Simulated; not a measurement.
Data:

```yaml
crystal:
  lattice:
    - [0.00000, 2.97371, 2.97371]
    - [2.97371, 0.00000, 2.97371]
    - [2.97371, 2.97371, 0.00000]
  atoms:
    - { symbol: Hg, position: [0.00000, 0.00000, 0.00000] }
    - { symbol: S, position: [0.25000, 0.25000, 0.25000] }
```

Method: PBEsol, rigid bands (plane waves, PAW, scalar-relativistic). Condition of this run: hydrostatic pressure -2 GPa (the target of the relaxation). How the cell was made: cell and atoms relaxed with PBEsol, then loaded as said.

Is this a good metal at this level?

No. No gap is resolved, and few carriers conduct, as in a semimetal or a zero-gap semiconductor. N(E_F) = 0.0125 states/eV a cell at 300 K and the Drude plasma energy along the best axis is 0.22 eV, against 9 to 13 eV for Cu, Ag and Al at such levels.

Spin-orbit coupling is left out; it can open or close a small gap.
